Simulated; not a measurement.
Consider Ba in the bcc (W type) structure (space group Im-3m, No. 229; a = 5.024 Å; relaxed with 0.1 eV smearing). Axes: x, y, z lie along the cube axes.

All numbers come from PBE, no spin-orbit coupling.

Base values:

- Pressure: 0.0 GPa

Modification: compressive biaxial strain of 1.59 % in the plane normal to [001], as in epitaxy on a mismatched substrate; the out-of-plane cell vector and the atoms relax.

Q: What does the calculation give for the energy relative to the base after the change?

A: The energy increases by 0.9 meV/atom.

Q: What does the calculation give for the ratio −ε⊥/ε∥ after the change?

A: The ratio −ε⊥/ε∥ comes out as 1.36.

Q: How does this affect the pressure?

A: The pressure (mean of the normal stresses, compression positive) is nearly the same (0.0 GPa against 0.1 GPa).

Whether these cells are dynamically stable was not tested.
